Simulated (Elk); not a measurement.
A self-consistent single point of TiAl (P4mm, 2 atoms in the cell) with Elk.

Method: PBE, all-electron FP-LAPW, Elk's shipped species files, APW+lo basis with extra local orbitals (Elk).

```yaml
crystal:
  lattice:
    - [2.84415, 0.00000, 0.00000]
    - [0.00000, 2.84415, 0.00000]
    - [0.00000, 0.00000, 4.09035]
  atoms:
    - { symbol: Ti, position: [0.00000, 0.00000, 0.01222] }
    - { symbol: Al, position: [0.50000, 0.50000, 0.50000] }
```

Reference input (self-consistent single point, DFT, PBE, all-electron FP-LAPW, Elk's shipped species files, APW+lo basis with extra local orbitals): xctype = 20; rgkmax = 8; swidth = 0.00367493 Ha; ngridk = 5 5 4; gmaxvr = 14 1/bohr; nxlo = 2; lorbcnd = true; lmaxi = 3; maxscl = 100. This run's input differs from it in these lines:

```diff
@@ -24,2 +24,8 @@
 
+epspot
+  3.7e-16
+
+epsengy
+  3.7e-14
+
 maxscl
```

Output (repeated stretches shortened):

```
│ Self-consistent loop started │
│ Loop number : 1 │
 total energy                :     -1096.89359404
│ Loop number : 2 │
 total energy                :     -1096.93400143
RMS change in Kohn-Sham potential (target) :   0.5167189548     (  0.3700000000E-15)
Absolute change in total energy (target)   :   0.4040739207E-01 (  0.3700000000E-13)
│ Loop number : 3 │
 total energy                :     -1096.63648383
RMS change in Kohn-Sham potential (target) :   0.4415990548     (  0.3700000000E-15)
Absolute change in total energy (target)   :   0.2874157491     (  0.3700000000E-13)
│ Loop number : 4 │
   [... lines left out ...]
Absolute change in total energy (target)   :   0.2300794222E-08 (  0.3700000000E-13)
│ Loop number : 98 │
 total energy                :     -1096.75200190
RMS change in Kohn-Sham potential (target) :   0.1066429548E-08 (  0.3700000000E-15)
Absolute change in total energy (target)   :   0.2451315595E-08 (  0.3700000000E-13)
│ Loop number : 99 │
 total energy                :     -1096.75200190
RMS change in Kohn-Sham potential (target) :   0.7660949184E-09 (  0.3700000000E-15)
Absolute change in total energy (target)   :   0.1905391400E-09 (  0.3700000000E-13)
│ Loop number : 100 │
Reached self-consistent loops maximum

Energies :
 Fermi                       :     0.286248908380
 total energy                :     -1096.75200190

Density of states at Fermi energy :    67.52427919
 (states/Hartree/unit cell)

Estimated indirect band gap :   0.1030627172E-02
 from k-point      6 to k-point     24
Estimated direct band gap   :   0.6388460209E-02
 at k-point     16

Charges :
 core                        :    14.00000000
 valence                     :    21.00000000
 interstitial                :    3.361401751
 muffin-tins (core leakage)
  species :    1 (Ti)
   atom    1                 :    20.36775549     (  0.5151772342E-09)
  species :    2 (Al)
   atom    1                 :    11.27084276     (  0.4768627493E-03)
 total in muffin-tins        :    31.63859825
 total calculated charge     :    34.99550827
 total charge                :    35.00000000
 error                       :   0.4491725503E-02

│ Self-consistent loop stopped │
```

The run ended unconverged after 100 iterations because its targets are set below the rounding noise of double-precision arithmetic. The density had in practice settled: the total energy no longer changes in the printed digits over the last loops. TiAl is a metal, as the density of states at the Fermi energy shows; the band gaps estimated in the log are artefacts of the coarse k-mesh. 

The starting cell has typed, rounded lattice constants, without a prior relaxation at this level. Its lattice was rescaled by up to half a per cent. One atom was moved a little off its site on purpose. Values depend on the basis (sphere radii, cutoffs, local orbitals), which need not be converged.

Cost on one core of a shared machine: roughly 90 s.
